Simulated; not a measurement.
A geometry from early in the relaxation of NH3 on the (0001) surface of corundum (every outer O closed by H; a constructed slab, bottom: 3 O), one in a cell of 20 Å², started at the site 'top H #2'.

Host crystal: corundum, with a band gap (PBE, scalar-relativistic without spin-orbit coupling).

```
CELL_PARAMETERS angstrom
      4.80875     0.00000     0.00000
     -2.40438     4.16450     0.00000
      0.00000     0.00000    27.50000
ATOMIC_POSITIONS crystal
  O  0.63792 0.69008 0.38032
  O  0.31159 0.99196 0.38252
  O  0.01103 0.35469 0.38101
  Al 0.98036 0.00547 0.41408
  Al 0.32124 0.67504 0.42584
  O  0.29365 0.31521 0.46001
  O  0.98823 0.69919 0.45990
  O  0.67818 0.00827 0.45982
  Al 0.65369 0.34209 0.49018
  Al 0.98732 0.00771 0.50971
  O  0.96339 0.34156 0.54003
  O  0.65300 0.64772 0.53979
  O  0.34495 0.03203 0.54015
  Al 0.32085 0.67482 0.57405
  Al 0.64971 0.33376 0.58583
  O  0.62257 0.99140 0.61963
  O  0.33127 0.36479 0.61886
  O  0.99433 0.66530 0.61736
  H  0.64433 0.48945 0.37930
  H  0.27977 0.91184 0.34963
  H  0.13053 0.38729 0.35117
  H  0.82960 0.99780 0.62063
  H  0.41827 0.48460 0.64868
  H  0.04268 0.63380 0.65026
  N  0.41827 0.48460 0.71717
  H  0.61375 0.48460 0.73099
  H  0.41827 0.68008 0.73099
  H  0.22279 0.28912 0.73099
```

Model: 28-atom slab, 8.3 Å thick at the start with caps and adatoms under the adsorbate (thin: gaps and levels are the slab's own), 5x5x1 mesh, Fermi-Dirac 0.01 eV, dipole correction, one frame; no symmetry held; no spin, no spin-orbit, no U.

Question: Which of the free atoms feel forces over three tenths of the largest with PBE with D3(BJ) dispersion, and what are they? Held atoms (counted from 1): 1, 2, 3, 4, 5, 6, 7, 8, 19, 20, 21.

Answer: 

```csv
atom,Fx (eV/Å),Fy,Fz
O17,0.02,-0.04,-0.87
H23,-0.03,-0.10,0.40
H27,-0.13,0.34,0.07
H28,-0.15,-0.33,-0.02
H26,0.33,-0.01,0.05
Al15,-0.26,0.01,-0.12
N25,-0.03,0.17,0.24
```
